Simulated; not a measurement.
Start from Ti₃Al (space group P6_3/mmc, No. 194; a = 5.755 Å, c = 4.655 Å). Axes: x lies along a and z along c of the hexagonal cell.

(Cell as relaxed with PBE.)

Levels (PAW, earlier PAW set): PBE (420 eV, no spin-orbit coupling); r2SCAN (500 eV, no SOC).

Each level relaxes its own structure.

```tsv
base	PBE	r2SCAN
volume per atom	16.69 Å³	16.56 Å³
lattice parameter a	5.755 Å	5.747 Å
band gap	zero	zero
```

One thing is altered: the cell is compressed by 1.37 % along y with no lateral relaxation; the atoms relax in the strained cell.

| quantity | PBE | r2SCAN |
|---|---|---|
| energy relative to the base (free energy F) | +1.9 meV/atom | +2.0 meV/atom |
| pressure (mean of the normal stresses, compression positive) | 1.6 GPa | 1.7 GPa |
| largest internal atomic displacement | 0.018 Å | 0.018 Å |
| shortest interatomic distance | 2.801 Å | 2.790 Å |

PBE's shortest interatomic distance lies 0.011 Å above r2SCAN's (0.4 %); the two agree on the largest internal atomic displacement. Neither level is exact; r2SCAN is the comparison here, not a measurement.

No phonon test of stability was made. The final runs are not spin-polarised.
